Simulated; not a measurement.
Starting geometry of a relaxation of a model of amorphous Si16C24N16, as a machine-learned potential (CHGNet) left it. It is a model cell: composition and starting density were chosen by hand, and all elements were melted together.

```
C3N2Si2
1.0
    9.12771     0.00000     0.00000
    0.00000     9.12771     0.00000
    0.00000     0.00000     9.12771
Si C N
16 24 16
Direct
  0.81026   0.71480   0.92955
  0.18915   0.29096   0.03408
  0.66927   0.23521   0.23767
  0.81171   0.60875   0.61907
  0.51859   0.66421   0.76566
  0.32521   0.91078   0.53529
  0.61204   0.68460   0.32867
  0.14371   0.99889   0.84632
  0.40158   0.10855   0.39494
  0.27376   0.79294   0.04455
  0.56964   0.77916   0.07978
  0.72532   0.17210   0.70038
  0.40973   0.47427   0.01279
  0.51540   0.22612   0.95783
  0.56226   0.46278   0.48031
  0.29787   0.49951   0.32043
  0.70259   0.99731   0.87612
  0.30668   0.31140   0.73201
  0.26818   0.22903   0.49351
  0.01421   0.75205   0.94250
  0.06765   0.75835   0.51964
  0.83379   0.02963   0.78847
  0.42951   0.67275   0.95941
  0.33892   0.32051   0.88698
  0.87970   0.58426   0.07494
  0.40257   0.06121   0.19437
  0.19175   0.77705   0.43819
  0.30046   0.99456   0.09161
  0.13925   0.69799   0.16789
  0.25835   0.18880   0.64644
  0.83675   0.33539   0.71295
  0.01825   0.66406   0.07183
  0.18765   0.67453   0.31083
  0.34190   0.42617   0.63240
  0.52542   0.13141   0.13911
  0.58271   0.24552   0.43337
  0.83745   0.44446   0.12841
  0.28958   0.38272   0.48722
  0.92771   0.33417   0.20664
  0.69117   0.38950   0.11535
  0.65785   0.17055   0.52805
  0.14047   0.81912   0.90198
  0.89792   0.44456   0.66944
  0.87086   0.22018   0.25256
  0.47977   0.54877   0.33485
  0.60206   0.10529   0.83992
  0.96676   0.03683   0.81490
  0.47018   0.51365   0.64887
  0.21019   0.08165   0.00905
  0.71374   0.66109   0.77297
  0.95624   0.72330   0.57892
  0.29463   0.40779   0.15122
  0.24280   0.03953   0.68962
  0.69987   0.87777   0.96598
  0.59313   0.40526   0.00769
  0.71186   0.57975   0.46502
```

Level of theory: PBE, scalar-relativistic without spin-orbit coupling (plane waves to 420 eV, PAW). Sampling: the zone centre alone; Fermi-Dirac width 0.02 eV; no spin polarisation. The cell may change its volume and shape.

Bonds are counted up to Si-Si 2.60 Å, Si-C 2.19 Å, Si-N 2.06 Å, C-C 1.78 Å, C-N 1.64 Å, N-N 1.70 Å. Two cations that share two anions don't count as bonded, nor two that share one unless they lie closer than Si-Si 2.38 Å, Si-C 2.00 Å, C-C 1.63 Å.

Question: What does the relaxation do?

Answer: The energy falls by 128 meV/atom in 43 steps, and the largest force component goes from 4.20 to 0.011 eV/Å. The calculation finished and met its thresholds. The volume changes by -6.9 %, to 708.0 Å³ (the energy change holds a step of up to some meV/atom where a fresh plane-wave basis is taken at the new cell). Stress components of up to 0.0 GPa stay. Mean coordination at one set of cut-offs (metal atoms count anions alone where O, N, F or Cl are present): Si 3.69 to 4.06, C 3.00 to 3.08, N 2.69 to 2.69. A later run seeded with moments lost them.

Question: Which 6 atoms move most, and how (Å, apart from the cell's own change and a common shift)?

Answer: 
```
atom     dx     dy     dz
----  -----  -----  -----
Si9    0.16  -1.08   0.07
N51   -0.41   0.79  -0.07
C36    0.78   0.39  -0.08
C19    0.68  -0.55  -0.04
C38    0.73  -0.45  -0.13
Si6   -0.05  -0.61   0.53
```
